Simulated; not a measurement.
Start from MgS in the rock salt structure (space group Fm-3m, No. 225; a = 5.2297 Å). Axes: x, y, z lie along the cube axes.

Calculations: PBE, scalar-relativistic without spin-orbit coupling.

Free-standing slabs (2 atom(s) a layer) normal to the z axis with 15 Å of vacuum; in-plane cell held at bulk.

One change was made to it. Results:

```csv
quantity,base,after
gap character,–,"indirect, Γ–X (45 % along) → M"
smallest direct gap,3.60 eV,3.13 eV
band gap,2.76 eV,2.75 eV
```

Task: Which change produced these results?
A) 7 layers
B) 4 layers
C) 3 layers
D) 2 layers

Result: C, 3 layers. For comparison, the band gap in the other runs: 4 layers gives 2.91 eV; 7 layers gives 2.70 eV; 2 layers gives 3.20 eV.

Stability against distortions was not tested. Labels are those of the standard path for the cell's own space group.
